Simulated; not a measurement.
A structure of GaS on ZrS2 (ZrS2 octahedral (1T); layers strained to one cell) off equilibrium:

```
CELL_PARAMETERS angstrom
      3.64892     0.00000     0.00000
     -1.82446     3.16006     0.00000
      0.00000     0.00000    28.64000
ATOMIC_POSITIONS crystal
  S  0.66667 0.33333 0.31425
  Zr 0.00000 0.00000 0.36487
  S  0.33333 0.66667 0.41550
  S  0.33333 0.66667 0.52374
  Ga 0.66667 0.33333 0.56180
  Ga 0.66667 0.33333 0.64770
  S  0.33333 0.66667 0.68575
```

The numbers are results of PBE+D3(BJ) (plane waves to 420 eV, PAW), not measurements. No spin–orbit coupling. Its k-point mesh 9×9×1, Fermi–Dirac width 0.01 eV. A dipole correction is on.

Task: What forces act on the atoms (eV/Å, in the order given)?

Result: 
```csv
atom,Fx,Fy,Fz
S1,0.000,0.000,-0.091
Zr2,0.000,0.000,0.005
S3,0.000,0.000,-0.219
S4,0.000,0.000,0.475
Ga5,0.000,0.000,-0.108
Ga6,0.000,0.000,0.148
S7,0.000,0.000,-0.210
```
